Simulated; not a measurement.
H on the (111) surface of germanium (H on every top atom; a constructed slab, bottom: 1 H on 1 bottom sites), one in a cell of 57 Å², started at the site 'top H'

Computed with r2SCAN, at the PBE geometry and the start's symmetry (plane waves to 500 eV, PAW).

Slab: 41 atoms, 13.8 Å thick at the start with caps and adatoms under the adsorbate (thin: gaps and levels are the slab's own); k 3x3x1, smearing 0.01 eV, dipole-corrected; single point; on the structure that PBE left under its start's symmetry; spin-polarised, ending with about 0.6 μB a cell, a value that depends on the mesh; orders that need a larger cell were not tried, no spin-orbit, no U, no dispersion correction. The slab shows no gap over 0.04 eV on its mesh. The program's check for a lower electronic state was not made. At the end no Ge atom lies within bonding distance of the H2, and the Ge atom that lost its H is left bare. In PBE it is, or lies within 0.03 eV of, the lowest of the starts that converged; the order may differ at this level.

```
Property                                                                                                                                                   Result
-------------------------------------------------------------------------------------------------------------------------  --------------------------------------
energy of the end state, in which the adsorbate took H from the surface and left as H2, against ½ H2(g) at the same level                               88 kJ/mol
work function of the top face                                                                                                                             4.86 eV
change of the step from the bottom to the top vacuum level, from the H-capped slab                                                                        0.39 eV
height of the added H (now in H2) over the mean of the H atoms left on the surface                                                                        2.887 Å
cost                                                                                                                       about 14 core-minutes (a rough figure)
```

A negative adsorption energy means that the adsorbate is more stable on the surface than in its reference.
